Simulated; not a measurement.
The parent structure is BeS in the zinc blende structure (space group F-43m, No. 216).

```
CELL_PARAMETERS angstrom
      0.00000     2.43806     2.43806
      2.43806     0.00000     2.43806
      2.43806     2.43806     0.00000
ATOMIC_POSITIONS crystal
  Be 0.00000 0.00000 0.00000
  S  0.25000 0.25000 0.25000
```

Cartesian axes are those of the cell as printed.

Method: PBE, no spin-orbit coupling.

It is then changed as follows: the cell is stretched by 0.50 % along z with no lateral relaxation; the atoms relax in the strained cell.

Problem. Predict the stress tensor and what it implies for the stiffness.

Solution. Stress of the strained cell less that of the base (GPa, compression positive):
```
  -0.30    0.00    0.00
   0.00   -0.30    0.00
   0.00    0.00   -0.78
```

Then −Δσ_ii/ε with ε = 0.0050 gives relaxed-ion elastic constants: C33 ≈ 156 GPa, C13 ≈ 60 GPa and C23 ≈ 60 GPa.

No phonon test of stability was made.
